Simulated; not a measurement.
The structure below was relaxed with the program, r2SCAN+rVV10, PAW, cutoff 500 eV, no spin-orbit coupling.

Space group R-3m, hexagonal axes (No. 166); a = 4.286 Å, b = 4.286 Å, c = 30.929 Å, α = 90.00°, β = 90.00°, γ = 120.00°

| atom | site | symmetry | x | y | z |
|---|---|---|---|---|---|
| Sb | 6c | 3m | 0.0000 | 0.0000 | 0.3973 |
| Te | 3a | -3m | 0.0000 | 0.0000 | 0.0000 |
| Te | 6c | 3m | 0.0000 | 0.0000 | 0.2145 |

Write out a cell with all atoms.


```cif
data_Sb6Te9
_chemical_formula_sum 'Sb6 Te9'
_space_group_name_H-M_alt 'P 1'
_space_group_IT_number 1
_cell_length_a 4.28601
_cell_length_b 4.28601
_cell_length_c 30.92861
_cell_angle_alpha 90.000
_cell_angle_beta 90.000
_cell_angle_gamma 120.000
loop_
_space_group_symop_operation_xyz
  'x, y, z'
loop_
_atom_site_label
_atom_site_type_symbol
_atom_site_fract_x
_atom_site_fract_y
_atom_site_fract_z
_atom_site_occupancy
Sb1 Sb 0.66667 0.33333 0.73059 1
Sb2 Sb 0.66667 0.33333 0.93608 1
Te1 Te 0.00000 0.00000 0.00000 1
Te2 Te 0.33333 0.66667 0.88121 1
Te3 Te 0.00000 0.00000 0.78546 1
Sb3 Sb 0.33333 0.66667 0.06392 1
Sb4 Sb 0.33333 0.66667 0.26941 1
Te4 Te 0.66667 0.33333 0.33333 1
Te5 Te 0.00000 0.00000 0.21454 1
Te6 Te 0.66667 0.33333 0.11879 1
Sb5 Sb 0.00000 0.00000 0.39725 1
Sb6 Sb 0.00000 0.00000 0.60275 1
Te7 Te 0.33333 0.66667 0.66667 1
Te8 Te 0.66667 0.33333 0.54787 1
Te9 Te 0.33333 0.66667 0.45213 1
```
This is the conventional cell.

No phonon test of stability was made. The cell was made from Bi2Te3 by this change: Bi → Sb.
